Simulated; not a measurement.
```yaml
crystal:
  lattice:
    - [4.25522, 0.00910, 5.25584]
    - [-5.13918, 5.17837, 0.00825]
    - [-5.16434, -5.20333, 0.01070]
  atoms:
    - { symbol: Hf, position: [0.70881, 0.94372, 0.48801] }
    - { symbol: Hf, position: [0.71695, 0.44828, 0.99004] }
    - { symbol: Hf, position: [0.28566, 0.55428, 0.01256] }
    - { symbol: Hf, position: [0.29229, 0.05393, 0.51109] }
    - { symbol: Hf, position: [0.79618, 0.02251, 0.05341] }
    - { symbol: Hf, position: [0.79261, 0.51095, 0.55697] }
    - { symbol: Hf, position: [0.20230, 0.48390, 0.43562] }
    - { symbol: Ta, position: [0.21060, 0.99073, 0.94416] }
    - { symbol: O, position: [0.97542, 0.12404, 0.38988] }
    - { symbol: O, position: [0.98061, 0.65234, 0.89211] }
    - { symbol: N, position: [0.01736, 0.36439, 0.10304] }
    - { symbol: O, position: [0.03274, 0.86960, 0.62011] }
    - { symbol: O, position: [0.53008, 0.61363, 0.36672] }
    - { symbol: O, position: [0.50818, 0.09897, 0.86008] }
    - { symbol: O, position: [0.46760, 0.90122, 0.13168] }
    - { symbol: O, position: [0.47688, 0.39011, 0.63385] }
    - { symbol: O, position: [0.35118, 0.80487, 0.48120] }
    - { symbol: O, position: [0.34411, 0.29296, 0.97731] }
    - { symbol: O, position: [0.65408, 0.69756, 0.03045] }
    - { symbol: O, position: [0.65005, 0.19194, 0.52467] }
    - { symbol: O, position: [0.14310, 0.51185, 0.69507] }
    - { symbol: O, position: [0.15896, 0.02106, 0.18690] }
    - { symbol: O, position: [0.85823, 0.97512, 0.80700] }
    - { symbol: O, position: [0.84600, 0.48204, 0.30808] }
```

The mixing enthalpy is taken against the end members in the baddeleyite type (which need not be the stable form of every end member), relaxed in the same cell and mesh.

Levels used, each named beside its values: PBE (plane waves to 420 eV, PAW); PBE with spin-orbit coupling (plane waves to 420 eV, PAW). Geometries and values that name no level are of the first. Values not marked SOC have no spin–orbit coupling; the runs are not spin-polarised; PBE gaps are too small against experiment. Its k-point mesh 4×4×4, Fermi–Dirac width 0.01 eV.

**Question.** Give the composition and order of this alloy cell, and its volume, bond lengths, mixing enthalpy and gap.

**Answer.** A 24-atom cell of (Hf,Ta)O(O,N) started in the baddeleyite structure, site fractions Hf 0.875, Ta 0.125, O 0.875, N 0.125, short-range order -0.14 among the nearest mixed sites of the first mixed sublattice (0 is random, a negative value favours unlike neighbours), space group P1 at the end.
The volume per atom comes out as 11.73 Å³ and the Hf–O bonds (within 1.22 times the sum of covalent radii) comes out as 2.170 Å on average, from 2.037 to 2.335 (45). The O–Ta bonds (within 1.22 times the sum of covalent radii) is 2.074 Å on average, from 1.943 to 2.181 (7) and the Hf–N bonds (within 1.22 times the sum of covalent radii) is 2.161 Å on average, from 2.124 to 2.191 (4). The mixing enthalpy per site of the first mixed sublattice is 103 meV, the departure of the mean lattice parameter from Vegard's line is under 0.15 %, inside the noise of the relaxations and the PBE gap over the mesh and listed points off it comes out as 3.21 eV. The PBE+SOC gap over the mesh and listed points off it is 3.18 eV.
